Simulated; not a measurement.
An input (DFT with PBEsol, PAW potentials and a 420 eV plane-wave cutoff, no SOC):

Input:
```yaml
crystal:
  lattice:
    - [0, 3.1720242071, 3.1720242071]
    - [3.1720242071, 0, 3.1720242071]
    - [3.1720242071, 3.1720242071, 0]
  atoms:
    - { symbol: Mg, position: [0.25, 0.25, 0.25] }
    - { symbol: Mg, position: [0.75, 0.75, 0.75] }
    - { symbol: Fe, position: [0, 0, 0] }
    - { symbol: H, position: [0.7556090715, 0.2443909285, 0.7556090715] }
    - { symbol: H, position: [0.2443909285, 0.7556090715, 0.2443909285] }
    - { symbol: H, position: [0.7556090715, 0.2443909285, 0.2443909285] }
    - { symbol: H, position: [0.2443909285, 0.7556090715, 0.7556090715] }
    - { symbol: H, position: [0.7556090715, 0.7556090715, 0.2443909285] }
    - { symbol: H, position: [0.2443909285, 0.2443909285, 0.7556090715] }
basis: { ecutwfc: 420, ecutrho_ratio: 4, xc_grid: 2, fft_grid_basis: typed }
kpoints: { mp_grid: { grid: [9, 9, 9] } }
hamiltonian:
  xc: pbesol
  dispersion: none
  pseudopotentials: { kind: paw }
scf: { occupations: { method: fermi_dirac, width: 0.05 }, convergence: { dr2_threshold: 0.0000000009 } }
output: { forces: true, stress: true }
```

Problem. Which symmetry and how many k-points will the program report, and about how many plane waves at Γ?

Solution. Space group Fm-3m (ITA 225) with 48 operations, k-points 35 of 729, and 1243 plane waves at Γ.

Stability against distortions was not tested. Starting moments died away, wholly or in part, for the base; another magnetic solution may exist. All final runs are without spin polarisation. The cell is Mg$_{2}$FeH$_{6}$ (space group Fm-3m, No. 225; non-magnetic).
